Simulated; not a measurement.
**MoTe2 (P-3m1, No. 164, 12 atoms in the cell; start mp-1030319; a measured phase of this formula has another space group)**

Computed with r²SCAN (plane waves, PAW).

Settings: plane-wave cutoff 560 eV, 12×12×1 k mesh (along the axes of the cell as run), Fermi–Dirac smearing 0.01 eV, no spin polarisation, scalar-relativistic PAW data made under PBE.

Cell (relaxed at this level):

```cif
data_Mo4Te8
_chemical_formula_sum 'Te8 Mo4'
_space_group_name_H-M_alt 'P-3m1'
_space_group_IT_number 164
_space_group_name_Hall '-P 3 2"'
_cell_length_a 3.56313
_cell_length_b 3.56313
_cell_length_c 39.06689
_cell_angle_alpha 90.000
_cell_angle_beta 90.000
_cell_angle_gamma 120.000
loop_
_atom_site_label
_atom_site_type_symbol
_atom_site_symmetry_multiplicity
_atom_site_Wyckoff_symbol
_atom_site_fract_x
_atom_site_fract_y
_atom_site_fract_z
_atom_site_occupancy
Te1 Te 2 d 0.66667 0.33333 0.14008 1
Te2 Te 2 d 0.33333 0.66667 0.23690 1
Te3 Te 2 d 0.33333 0.66667 0.32849 1
Te4 Te 2 d 0.66667 0.33333 0.04846 1
Mo1 Mo 2 d 0.66667 0.33333 0.28273 1
Mo2 Mo 2 d 0.33333 0.66667 0.09427 1
```

```json
{
 "band_gap": "1.07 eV (on the SCF k mesh)",
 "direct gap at Γ": "3.09 eV"
}
```

Note: the relaxation could not lower the start's symmetry, so the cell can be a saddle point above a distorted one; the cell is a stack of four MoTe2 layers with a wide vacuum gap before the next stack, not the bulk crystal, so its c axis and volume are not bulk values. The level has no dispersion term, so the spacing of the layers within the stack can rest on weak binding.

Spin–orbit coupling is not included; with these elements it can move the gap by several tenths of an eV or more.

The computed numbers hold no vibrational or temperature effects.

A start named mp-… is a Materials Project structure, which need not be a measured phase.

The program is an electronic-structure code.
